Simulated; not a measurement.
Base system: SnSe2 in the CdI2 type structure (space group P-3m1, No. 164; a = 3.8402 Å, c = 6.0066 Å; layered, stacked along the Cartesian z axis). Axes: x lies along a and z along c of the hexagonal cell.

The values are results of PBE-D3(BJ), spin-orbit coupling left out, not measurements.

Strains are applied to the cell and any free atomic positions relax.

One change was made to it. Results:

| quantity | base | after |
|---|---|---|
| pressure (mean of the normal stresses, compression positive) | 0.00 GPa | 0.25 GPa |
| smallest direct gap | 0.82 eV | 0.86 eV |

Task: What was done to the base?
A. uniaxial strain ε_xx = −3.00 %
B. uniaxial strain ε_xx = +2.50 %
C. uniaxial strain ε_xx = −0.50 %
D. uniaxial strain ε_xx = −1.00 %

Result: C, uniaxial strain ε_xx = −0.50 %. For comparison, the pressure in the other runs: uniaxial strain ε_xx = −3.00 % gives 1.63 GPa; uniaxial strain ε_xx = +2.50 % gives -1.16 GPa; uniaxial strain ε_xx = −1.00 % gives 0.51 GPa.

Whether these cells are dynamically stable was not tested.
